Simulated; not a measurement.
Cost and result by functional for the adsorption energy of F on the 1x1 (100) surface of rock-salt MgO (cut with top plane Mg + O), one in a 2x2 cell, started at the site 'bridge Mg-O (span 2.1 Å)', in the program (plane waves, PAW). Single points on the PBE structure, on one kind of machine; costs are rough ratios of the slab run's core time (references not counted) to the cheapest single point. r2SCAN's cost holds its higher cutoff (500 against 420 eV). Differences are taken against r2SCAN for comparison alone: no measured value is at hand, so the table doesn't rank accuracy. The points keep PBE's geometry, so the relaxation of a polaron and the settling of charge on one site are left out.

Set-up: 33 atoms, 6.4 Å thick at the start under the adsorbate (thin: gaps and levels are the slab's own); mesh 3x3x1; 0.01 eV smearing; dipole correction on; 16 atoms held, the rest relaxed; start symmetry kept, larger cells not searched; spin-polarised, ending with about 1.0 μB a cell; orders that need a larger cell were not tried, no spin-orbit, no U, no dispersion correction. At the end it is bonded to Mg. In PBE it is, or lies within 0.03 eV of, the lowest of the starts that converged. These notes are the PBE run's. RPBE: The program's check for a lower electronic state was not made. r2SCAN: The program's check for a lower electronic state was not made. Adsorption energies are against ½ F2(g). A negative adsorption energy means that the adsorbate is more stable on the surface than in its reference.

```
functional                     relative cost  adsorption energy (eV)  less r2SCAN (eV)
-----------------------------  -------------  ----------------------  ----------------
RPBE                                       1                   -0.97              0.20
r2SCAN                                     2                   -1.16              0.00
PBE (the relaxed run's value)              –                   -1.02              0.14
```

The values span 0.20 eV, while the single points' costs differ by a factor of roughly 2. Differences are of unrounded values.

The program is an electronic-structure code.
